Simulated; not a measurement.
Take TlBiS2 (space group R-3m, No. 166; a = 4.085 Å, c = 21.696 Å (hexagonal axes)) as the base.

Structures relaxed with the program, PBEsol, PAW, cutoff 420 eV, spin-orbit coupling left out.

Base:

Simulated powder pattern, Cu Kα1, λ = 1.54056 Å (kinematic, ideal powder, no thermal factors, no anomalous dispersion; the 10 strongest lines at most, above 2 %, up to 2θ = 90°):

```tsv
2θ (°)	I/Imax (%)	hkl
24.60	29	(006)
26.48	71	(012)
30.13	100	(104)
41.94	40	(018)
44.31	35	(110)
49.22	16	(1 0 10)
51.33	26	(116)
54.52	19	(024)
69.36	17	(1 1 12)
72.78	17	(214)
```

After one change:

Simulated powder pattern, Cu Kα1, λ = 1.54056 Å (kinematic, ideal powder, no thermal factors, no anomalous dispersion; the 10 strongest lines at most, above 2 %, up to 2θ = 90°):

| 2θ (°) | I/Imax (%) |
|---|---|
| 26.11 | 28 |
| 27.63 | 71 |
| 31.58 | 100 |
| 44.29 | 39 |
| 46.22 | 35 |
| 52.14 | 14 |
| 53.86 | 25 |
| 57.06 | 19 |
| 73.52 | 18 |
| 76.37 | 16 |

Task: Which change produced these results?
A. pressure 9 GPa
B. pressure −2 GPa
C. pressure 22.5 GPa
D. pressure 4.5 GPa

Result: A, pressure 9 GPa. Its volume per atom is 22.74 Å³ against 26.13 Å³, and its space group is R-3m (No. 166).

The mesh was chosen for an insulator and is coarse for the gapless case. Load acts through the strain it causes; cell and atoms are relaxed under it. Stability against distortions was not tested. No other phases were tried under pressure. All final runs are without spin polarisation.
